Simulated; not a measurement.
Start from V$_{3}$Ge in the A15 (Cr3Si type) structure (space group Pm-3n, No. 223; a = 4.7045 Å).

Method: PBEsol, without spin-orbit coupling.

One change was made to it. Results:

```json
[
 {"quantity": "volume per atom", "base": "13.02 Å³", "after": "13.00 Å³"},
 {"quantity": "band gap", "base": "zero", "after": "zero"}
]
```

Q: Name the change that was made.
(A) pressure 10 GPa
(B) pressure 0.3 GPa
(C) pressure −1 GPa
(D) pressure −2 GPa

A: B, pressure 0.3 GPa. For comparison, the volume per atom in the other runs: pressure −1 GPa gives 13.08 Å³; pressure 10 GPa gives 12.44 Å³; pressure −2 GPa gives 13.15 Å³.

Load acts through the strain it causes; cell and atoms are relaxed under it. No phonon test of stability was made. No other phases were tried under pressure. Seeded moments were not kept for the base. All final runs are without spin polarisation.
